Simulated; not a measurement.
System: interstitial H in hcp Ru (neutral cell). Calculation: PBE, PAW (plane waves to 420 eV).

Settings: 36 host sites, the relaxed PBE lattice, a 3×3×3 k-point mesh shifted by half a step along c, smearing 0.10 eV, spin-restricted, no image-charge correction. No zero-point or tunnelling terms. Sites that were not tried may lie lower.

Barriers: single points on a 4×4×4 k-point mesh shifted by half a step along c at the bands' geometries.

Relaxed starting cell (atoms counted from 1):

```
CELL_PARAMETERS angstrom
      8.16420     0.00000     0.00000
     -4.08210     7.07041     0.00000
      0.00000     0.00000     8.58609
ATOMIC_POSITIONS crystal
  Ru 0.11167 0.22632 0.12779
  Ru 0.10994 0.22287 0.62465
  Ru 0.10980 0.55552 0.12500
  Ru 0.10969 0.55547 0.62487
  Ru 0.11167 0.88659 0.12778
  Ru 0.10994 0.88832 0.62465
  Ru 0.44394 0.22259 0.12550
  Ru 0.44340 0.22232 0.62457
  Ru 0.44274 0.55552 0.12501
  Ru 0.44280 0.55546 0.62488
  Ru 0.44274 0.88847 0.12500
  Ru 0.44280 0.88858 0.62487
  Ru 0.77567 0.22259 0.12550
  Ru 0.77594 0.22232 0.62455
  Ru 0.77567 0.55433 0.12550
  Ru 0.77594 0.55486 0.62455
  Ru 0.77194 0.88659 0.12778
  Ru 0.77539 0.88832 0.62464
  Ru 0.22146 0.11135 0.37553
  Ru 0.22491 0.11308 0.87240
  Ru 0.22091 0.44481 0.37561
  Ru 0.22118 0.44535 0.87467
  Ru 0.22091 0.77735 0.37562
  Ru 0.22118 0.77708 0.87468
  Ru 0.55405 0.11109 0.37530
  Ru 0.55411 0.11121 0.87517
  Ru 0.55406 0.44421 0.37531
  Ru 0.55411 0.44416 0.87517
  Ru 0.55345 0.77735 0.37562
  Ru 0.55292 0.77708 0.87467
  Ru 0.88691 0.11135 0.37553
  Ru 0.88519 0.11308 0.87239
  Ru 0.88717 0.44421 0.37531
  Ru 0.88706 0.44415 0.87518
  Ru 0.88691 0.77680 0.37553
  Ru 0.88518 0.77335 0.87240
  H  0.99842 0.99983 0.00009
```

End state 1 differs by these moves (Å; atoms that move under 0.08 Å are left out):

```csv
atom,element,Δx,Δy,Δz
37,H,0.00,0.00,2.14
```

**Question.** Give the forward and backward barriers to end state 1 at the level PBE, PAW.

**Answer.** forward 0.55 eV, backward 0.55 eV; at the saddle point atom 37 has neighbours 3 Ru at 1.67 Å. The saddle point's order was not checked, and it lies on a symmetry element of the cell, where a band can be held.
